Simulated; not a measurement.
Start of a relaxation of MoTe2 on HfS2 (HfS2 octahedral (1T); MoTe2 trigonal-prismatic (1H); facing atoms over hollows or bridges; layers strained to one cell):

```xyz
6
Lattice="3.6177 0.0000 0.0000 -1.8089 3.1330 0.0000 0.0000 0.0000 27.6200" Properties=species:S:1:pos:R:3 pbc="T T T"
S      1.8089     1.0443     9.0000
Hf     0.0000     0.0000    10.4500
S      0.0000     2.0887    11.9000
Te     0.0000     0.0000    15.0000
Mo     0.0000     2.0887    16.8100
Te     0.0000     0.0000    18.6200
```

Calculation: PBE+D3(BJ) (plane waves to 420 eV, PAW). Spin–orbit coupling is left out; the runs are not spin-polarised. Its k-point mesh 9×9×1, Fermi–Dirac width 0.01 eV. A dipole correction is on.

Held fixed: the whole cell; free forces relaxed under 0.012 eV/Å.

### Question
What does it relax into, and how much energy is released?

### Answer
The energy falls by 0.017 eV, and the end has space group P3m1, which the start had and the run cannot lower; the largest move of an atom within the cell is 0.039 Å (Te6).

```xyz
6
Lattice="3.6177 0.0000 0.0000 -1.8089 3.1330 0.0000 0.0000 0.0000 27.6200" Properties=species:S:1:pos:R:3 pbc="T T T"
S      1.8089     1.0443     8.9990
Hf     0.0000     0.0000    10.4530
S      0.0000     2.0887    11.9083
Te     0.0000     0.0000    15.0330
Mo     0.0000     2.0887    16.8058
Te     0.0000     0.0000    18.5809
```
